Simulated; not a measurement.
## HgTe under a change: uniaxial stress, 5 GPa tension along x

Consider HgTe in the zinc blende structure (space group F-43m, No. 216; a = 6.510 Å). Axes: x, y, z lie along the cube axes.

Now apply this change: uniaxial stress, 5 GPa tension along x; all other stress components relax to zero.

Method: PBEsol, no SOC, earlier PAW set. Settings: 9×9×9 k-points, 0.05 eV Fermi–Dirac smearing.

```tsv
quantity	base	changed	shift
volume per atom	34.49 Å³	35.51 Å³	+1.02 Å³
space group	F-43m (No. 216)	I-4m2 (No. 119)	–
shortest interatomic distance	5.327 bohr	5.439 bohr	+0.112 bohr
energy relative to the base (free energy F)	0 meV/atom	+78 meV/atom	+78 meV/atom
band gap	zero	zero	–
strain response (xx, yy, zz) (rough)	–	(+16.81, −6.11, −6.11) %	–
```

Final structure:

```yaml
crystal:
  lattice:
    - [0.00000, 3.05603, 3.05603]
    - [3.80222, 0.00000, 3.05603]
    - [3.80222, 3.05603, 0.00000]
  atoms:
    - { symbol: Te, position: [0.75000, 0.75000, 0.75000] }
    - { symbol: Hg, position: [0.00000, 0.00000, 0.00000] }
```

A case with no gap was solved on a k-mesh chosen for an insulator, which is coarse for it. Without a gap, meshes like the base's 9×9×9 leave anisotropic stresses uncertain by several tenths of a GPa, and small strain energies with them. With Hg and Te present, leaving out spin-orbit coupling can change the band edges. Beyond what the load breaks, stability against distortions was not tested. All final runs are without spin polarisation. Under 5 GPa tension along x the cell stretches strongly, but each atom keeps four equally distant nearest neighbours: it is still zinc blende, tetragonally distorted. The zero or small gap of HgTe can change with the level of theory.
